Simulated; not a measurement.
**LaAgSO, pressure series**

Consider LaAgSO (space group P4/nmm, No. 129; a = 4.0307 Å, c = 8.8500 Å).

Cell and atoms are relaxed at each pressure.

Level of theory: PBEsol, PAW, cutoff 420 eV, spin-orbit coupling left out.

```json
[
 {"pressure (GPa)": "-2", "volume per atom (Å³/atom)": "18.447"},
 {"pressure (GPa)": "-1", "volume per atom (Å³/atom)": "18.201"},
 {"pressure (GPa)": "0", "volume per atom (Å³/atom)": "17.972"},
 {"pressure (GPa)": "1.8", "volume per atom (Å³/atom)": "?"},
 {"pressure (GPa)": "4.2", "volume per atom (Å³/atom)": "17.159"},
 {"pressure (GPa)": "9", "volume per atom (Å³/atom)": "16.433"},
 {"pressure (GPa)": "30", "volume per atom (Å³/atom)": "14.441"},
 {"pressure (GPa)": "45", "volume per atom (Å³/atom)": "13.558"},
 {"pressure (GPa)": "60", "volume per atom (Å³/atom)": "12.887"}
]
```

Question: Fit the third-order Birch–Murnaghan form P(V) = (3B₀/2)[(V₀/V)^(7/3) − (V₀/V)^(5/3)]·[1 + (3/4)(B₀′ − 4)((V₀/V)^(2/3) − 1)] (squares taken in P) to the rows shown and predict the withheld row.

Answer: Least squares on the printed values gives V₀ = 17.971 Å³/atom, B₀ = 81.4 GPa, B₀′ = 4.7; this predicts 17.597 Å³/atom, and the run gives 17.598 Å³/atom, in agreement.

Load acts through the strain it causes; cell and atoms are relaxed under it. Stability against distortions was not tested. No other phases were tried under pressure.
